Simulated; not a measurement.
```xyz
24
Lattice="4.3699 0.0000 0.0000 -2.1850 3.7845 0.0000 0.0000 0.0000 43.7100" Properties=species:S:1:pos:R:3 pbc="T T T"
Zn     0.0000     0.0000     0.0073
Te     0.0000     0.0000     2.6820
Zn     0.0000     2.5230     3.5744
Te     0.0000     2.5230     6.2485
Zn     2.1850     1.2615     7.1403
Te     2.1850     1.2615     9.8144
Zn     0.0000     0.0000    10.7063
Te     0.0000     0.0000    13.3803
Zn     0.0000     2.5230    14.2723
Te     0.0000     2.5230    16.9463
Zn     2.1850     1.2615    17.8383
Te     2.1850     1.2615    20.5124
Zn     0.0000     0.0000    21.4045
Te     0.0000     0.0000    24.0784
Zn     0.0000     2.5230    24.9708
Te     0.0000     2.5230    27.6445
Zn     2.1850     1.2615    28.5377
Te     2.1850     1.2615    31.2116
Zn     0.0000     0.0000    32.0996
Te     0.0000     0.0000    34.7664
Cd     0.0000     2.5230    35.9541
Te     0.0000     2.5230    38.7871
Cd     2.1850     1.2615    39.9814
Te     2.1850     1.2615    42.8231
```

Level of theory: PBE (plane waves to 420 eV, PAW). Scalar-relativistic, without spin–orbit coupling; with elements this heavy it can move edges by tenths of an eV. Its k-point mesh 6×6×1, Fermi–Dirac width 0.01 eV.

Problem. This cell holds two materials in layers. Name them, and give its gap.

Solution. A (111) superlattice of 10 double layers of ZnTe and 2 of CdTe (both in the zinc blende type), in-plane lattice that of ZnTe; the cell holds Zn10Te12Cd2.
```
Property                                                             Result
------------------------------------------------------------------  -------
PBE gap of the superlattice over the mesh and listed points off it  0.70 eV
```
